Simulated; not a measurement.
Input and output of a self-consistent single point for Zn2GeS3 (P3m1, 6 atoms in the cell) (unnamed code).

Method: PBEsol+U, PAW files made with PBE (plane waves; the unnamed code).

```yaml
crystal:
  lattice:
    - [3.85802, 0.00000, 0.00000]
    - [-1.92901, 3.34114, 0.00000]
    - [0.00000, 0.00000, 10.53289]
  atoms:
    - { symbol: Zn, position: [0.66667, 0.33333, 0.35154] }
    - { symbol: Zn, position: [0.33333, 0.66667, 0.64820] }
    - { symbol: Ge, position: [0.00000, 0.00000, 0.99998] }
    - { symbol: S, position: [0.00000, 0.00000, 0.28468] }
    - { symbol: S, position: [0.66667, 0.33333, 0.58446] }
    - { symbol: S, position: [0.33333, 0.66667, 0.88114] }
```

Reference input (self-consistent single point, DFT, PBEsol, plane waves, PAW files made with PBE): basis.ecutwfc = 30.9 Ry; kpoints.mp_grid.grid = 9 9 3; hamiltonian.xc = pbesol; hamiltonian.pseudopotentials = {kind: paw} (the program's default PAW files); scf.occupations.method = fixed. This run's input differs from it in these lines:

Unnamed-code input:
```diff
@@ -20,2 +20,6 @@
   pseudopotentials: { paw: { folder: ./paw }, kind: paw }
+  hubbard:
+    sites:
+      - { species: Zn, l: d, u_eff: 7.0 }
+    projectors: ortho-atomic
 scf:
```

Log, with long lists cut:

```
SCF iter   1: F=—  HF=-13473.358808 eV  |F-HF|=—  |Δ(HF+E_count)|=         —  Δρ=3.84e-2  dr2=1.97e0  ethr=3.10e-3  ⟨swp⟩=5.0  Hψ=4366  notcnv=0  defer=106
all-band conjugate gradients solve this SCF's bands
preconditioner: auto → Resta (q_TF=auto, 2.354 Å⁻¹)
SCF iter   2: F=—  HF=-13472.915574 eV  |F-HF|=—  |Δ(HF+E_count)|=   4.43e-1  Δρ=1.39e-2  dr2=3.55e-1  ethr=3.10e-3  ⟨swp⟩=2.0  Hψ=1994  notcnv=0  defer=117
   [... lines left out ...]
SCF iter   8: F=—  HF=-13472.827074 eV  |F-HF|=—  |Δ(HF+E_count)|=   3.51e-5  Δρ=8.22e-5  dr2=6.50e-6  ethr=8.14e-8  ⟨swp⟩=2.0  Hψ=1675  notcnv=0  defer=80
SCF iter   9: F=—  HF=-13472.827074 eV  |F-HF|=—  |Δ(HF+E_count)|=   4.73e-9  Δρ=3.66e-5  dr2=9.87e-7  ethr=1.16e-8  ⟨swp⟩=2.0  Hψ=1881  notcnv=0  defer=81
SCF iter  10: F=—  HF=-13472.827074 eV  |F-HF|=—  |Δ(HF+E_count)|=   4.77e-8  Δρ=1.20e-5  dr2=1.60e-7  ethr=1.76e-9  ⟨swp⟩=2.0  Hψ=1598  notcnv=0  defer=83
SCF iter  11: F=-13472.827074 eV  HF=-13472.827074 eV  |F-HF|=4.47e-9  |Δ(HF+E_count)|=   2.12e-7  Δρ=3.38e-6  dr2=1.89e-8  ethr=1.79e-10  ⟨swp⟩=13.7  Hψ=6076  notcnv=0
SCF 1 converged in 11 iterations: F = -13472.827074 eV  dr2 = 1.89e-8
Free energy (F): -13472.827074 eV
Internal energy: -13472.827074 eV  (E = F + TS)
E sigma→0 (E₀):  -13472.827074 eV
Fermi energy:    5.101243 eV
--- Forces (eV/Å), atoms counted from 1 ---
  atom   1  Zn     0.00000000    -0.00000000     0.07947772
  atom   2  Zn     0.00000000    -0.00000000     0.00174564
  atom   3  Ge     0.00000000     0.00000000    -0.08126438
  atom   4  S      0.00000000     0.00000000     0.02333403
  atom   5  S      0.00000000     0.00000000    -0.04606794
  atom   6  S     -0.00000000    -0.00000000     0.02274218
--- Stress (GPa, compression-positive) ---
       -2.405032       0.000000       0.000000
        0.000000      -2.405032       0.000000
        0.000000       0.000000      -2.068133
  P = ⅓ Tr σ = -2.2927 GPa (-22.927 kbar)
  The stress holds the Pulay correction. Without it, at fixed plane waves, as pw.x and ABINIT print it: P = -2.3425 GPa
Occupation matrices written to occupation_matrices
```

The run converged in 11 iterations. Against the reference run the pressure goes from -2.73 to -2.29 GPa, the largest force goes from 0.090 to 0.081 eV/Å and the gap on the mesh goes from 1.079 to 1.111 eV.

The starting cell comes from a database of computed structures (which also holds hypothetical and non-ambient phases and stackings), without a prior relaxation at this level. Spin polarisation is off. The U value is a test value. The unnamed code's pressure includes its estimate of the finite-basis (Pulay) stress.
